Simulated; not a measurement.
Functionals compared on CO on monolayer 1H MoS2, one in a 3x3 cell, started at the site 'hollow S-S-S', in the program (plane waves, PAW). The structure was relaxed with PBE; the other rows are single points on it, each with its references at the same level. Cutoff 420 eV (500 eV for r2SCAN). All four functionals used the same 2x2x1 mesh.

Host crystal: monolayer 1H MoS2, with a band gap (PBE, scalar-relativistic without spin-orbit coupling).

Slab: 29 atoms; k 2x2x1, smearing 0.01 eV, dipole-corrected; 1 atoms held, the rest relaxed; held to the part of the start's symmetry that mesh and held atoms allow; no spin, no spin-orbit, no U, no dispersion correction. At the end no host atom lies within bonding distance. In PBE it is, or lies within 0.03 eV of, the lowest of the starts that converged. These notes are the PBE run's. Adsorption energies are against CO(g). A negative adsorption energy means that the adsorbate is more stable on the surface than in its reference.

```csv
functional,adsorption energy (eV),rough cost of the single point
PBE,-0.01,–
RPBE,-0.01,about 50 core-seconds (a rough figure)
r2SCAN,___,roughly 100 core-seconds
HSE06,-0.01,roughly 40 core-minutes
```

**Question.** Some entries are withheld; supply them.

**Answer.** 
- r2SCAN, adsorption energy (eV): -0.01

The program is a first-principles code.
